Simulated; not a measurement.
An input for (K,Na)NbO3 alloy cell KNaNb2O6 (tetragonal polar perovskite start):

Input:
```yaml
crystal:
  lattice:
    - [3.993974167, 3.991857005, 4.229611084]
    - [-3.993974338, 3.991857552, -4.229611437]
    - [-3.993974498, 3.991857176, 4.229611235]
  atoms:
    - { symbol: Nb, position: [0.497320115, 0.464491395, 0.538188467] }
    - { symbol: Nb, position: [0.502679776, 0.964491356, 0.03282891] }
    - { symbol: Nb, position: [0.002679661, 0.464491499, 0.032828868] }
    - { symbol: Nb, position: [-0.002679748, 0.96449132, 0.538188416] }
    - { symbol: K, position: [-0.000000051, 0.473400588, 0.526599369] }
    - { symbol: Na, position: [-0.000000165, 0.930349551, 0.06965052] }
    - { symbol: Na, position: [0.499999973, 0.430349562, 0.069650478] }
    - { symbol: K, position: [0.500000013, 0.973400705, 0.526599356] }
    - { symbol: O, position: [0.249999991, 0.501116494, 0.748883453] }
    - { symbol: O, position: [0.250000089, -0.008926575, 0.258926526] }
    - { symbol: O, position: [0.749999973, 0.491073294, 0.258926581] }
    - { symbol: O, position: [0.75000005, 0.001116417, 0.748883452] }
    - { symbol: O, position: [0.254751777, 0.24652461, 0.498723619] }
    - { symbol: O, position: [0.245248442, 0.746524599, 1.008226978] }
    - { symbol: O, position: [0.745248509, 0.246524727, 1.008227046] }
    - { symbol: O, position: [0.754751751, 0.746524586, 0.498723568] }
    - { symbol: O, position: [0.491629679, 0.245913986, 0.762456343] }
    - { symbol: O, position: [0.508370231, 0.745914082, 0.245715961] }
    - { symbol: O, position: [0.008370108, 0.245913885, 0.245715946] }
    - { symbol: O, position: [-0.008370151, 0.745913928, 0.76245613] }
basis:
  ecutwfc: 420
  ecutrho_ratio: 4
  xc_grid: 2
kpoints:
  mp_grid: { grid: [4, 4, 4] }
  band_path: { path: [VBM, CBM], npoints: 4 }
hamiltonian:
  xc: pbe
  dispersion: none
  pseudopotentials: { kind: paw }
scf:
  n_extra_bands: 14
  occupations: { method: fermi_dirac, width: 0.01 }
output:
  forces: true
  stress: true
  eigenstates:
    kpoints:
      - [0.0, 0.0, 0.0]
      - [-0.5, -0.5, -0.5]
    e_range: [-4.0, 6.0]
    localisation: true
relax:
  f_tol: 0.03
  max_steps: 90
  cell: { stress_tol: 0.15 }
```

All values below come from PBE (plane waves to 420 eV, PAW). Scalar-relativistic, without spin–orbit coupling; the runs are not spin-polarised. Its k-point mesh 4×4×4, Fermi–Dirac width 0.01 eV.

Task: Write the closing report of this run, without the band table and long remarks, to eight decimals at most.

Result: 
```
SCF converged after 5 iterations
Free energy (F): -31087.294723 eV
Harris-Foulkes:  -31087.294723 eV  (|F-HF|=1.56e-10)
Internal energy: -31087.294723 eV  (E = F + TS)
E sigma→0 (E₀):  -31087.294723 eV
Fermi energy:    8.261174 eV
--- Per-component energies (eV) ---
  E_band       = -1282.899044
  E_kinetic    = 4427.251756
  E_local      = -11431.459125  (includes V_loc(G=0)·N_el)
  E_nonlocal   = 1287.881517
  E_hartree    = 3917.960986
  E_xc         = -1940.085572
  E_vxc        = -2416.334222  (∫ρ·V_xc dr)
  E_paw        = -16272.365729  (= ΣΔE_a)
  E_vpaw       = -986.190306  (= ΣTr[D̂ρ^β])
  E_aug_tail   = 0.029127  (compensation charges beyond the density's cutoff)
  E_ewald      = -11076.507682
  E_smearing   = 0.000000  (= −TS)
  E_closure    = 0.000000  (closes the sum)
  Σ components = -31087.294723   (vs F -31087.294723, Δ=0.00e0)
--- Forces (eV/Å), atoms counted from 1 ---
  atom   1  Nb    -0.02500757    0.00000000     0.01870189
  atom   2  Nb     0.02500757    0.00000000     0.01870189
  atom   3  Nb     0.02500757    0.00000000     0.01870189
  atom   4  Nb    -0.02500757    0.00000000     0.01870189
  atom   5  K     0.00000000    0.00000000     0.00555382
  atom   6  Na    0.00000000    0.00000000     0.00188241
  atom   7  Na    0.00000000    0.00000000     0.00188241
  atom   8  K     0.00000000    0.00000000     0.00555382
  atom   9  O      0.00000000     0.00000000    -0.00340921
  atom  10  O      0.00000000     0.00000000    -0.00811386
  atom  11  O      0.00000000     0.00000000    -0.00811386
  atom  12  O      0.00000000     0.00000000    -0.00340921
  atom  13  O      0.00456135     0.00000000    -0.00404626
  atom  14  O     -0.00456135     0.00000000    -0.00404626
  atom  15  O     -0.00456135     0.00000000    -0.00404626
  atom  16  O      0.00456135     0.00000000    -0.00404626
  atom  17  O      0.00284444     0.00000000    -0.01261379
  atom  18  O     -0.00284444     0.00000000    -0.01261379
  atom  19  O     -0.00284444     0.00000000    -0.01261379
  atom  20  O      0.00284444     0.00000000    -0.01261379
  max |Σ_I F_I| component: 6.38e-6 eV/Å
--- Stress (GPa, compression-positive) ---
       -0.027977      0.000000       0.000000
       0.000000      -0.024195       0.000000
        0.000000       0.000000      -0.045614
  P = ⅓ Tr σ = -0.0326 GPa (-0.326 kbar)
--- Relaxed structure (8 steps of the walk, 8 accepted, 2 SCFs on fresh bases) ---
  F+E_penalty+E_count = -31087.29472261 eV   max|allowed force component| = 2.501e-2 eV/Å   (the final SCF, on the basis selected at the relaxed cell)
  cell:  # Å, volume = 262.9558 Å³
    - [3.95100377, 3.95888098, 4.20283952]
    - [-3.95100377, 3.95888098, -4.20283952]
    - [-3.95100377, 3.95888098, 4.20283952]
  atoms:
    - { symbol: Nb, position: [0.49644308, 0.46380336, 0.53975356] }
    - { symbol: Nb, position: [0.50355692, 0.96380336, 0.03263973] }
    - { symbol: Nb, position: [0.00355692, 0.46380336, 0.03263973] }
    - { symbol: Nb, position: [-0.00355692, 0.96380336, 0.53975356] }
    - { symbol: K, position: [0.0, 0.47699368, 0.52300632] }
    - { symbol: Na, position: [0.0, 0.93599878, 0.06400122] }
    - { symbol: Na, position: [0.50000000, 0.43599878, 0.06400122] }
    - { symbol: K, position: [0.50000000, 0.97699368, 0.52300632] }
    - { symbol: O, position: [0.25000000, 0.50726870, 0.74273130] }
    - { symbol: O, position: [0.25000000, -0.01971269, 0.26971269] }
    - { symbol: O, position: [0.75000000, 0.48028731, 0.26971269] }
    - { symbol: O, position: [0.75, 0.00726870, 0.74273130] }
    - { symbol: O, position: [0.25409821, 0.24447619, 0.50142560] }
    - { symbol: O, position: [0.24590179, 0.74447619, 1.00962203] }
    - { symbol: O, position: [0.74590179, 0.24447619, 1.00962203] }
    - { symbol: O, position: [0.75409821, 0.74447619, 0.50142560] }
    - { symbol: O, position: [0.48097124, 0.24634622, 0.77268254] }
    - { symbol: O, position: [0.51902876, 0.74634622, 0.23462502] }
    - { symbol: O, position: [0.01902876, 0.24634622, 0.23462502] }
    - { symbol: O, position: [-0.01902876, 0.74634622, 0.77268254] }
```

Cost: around 12 core-minutes (rough).
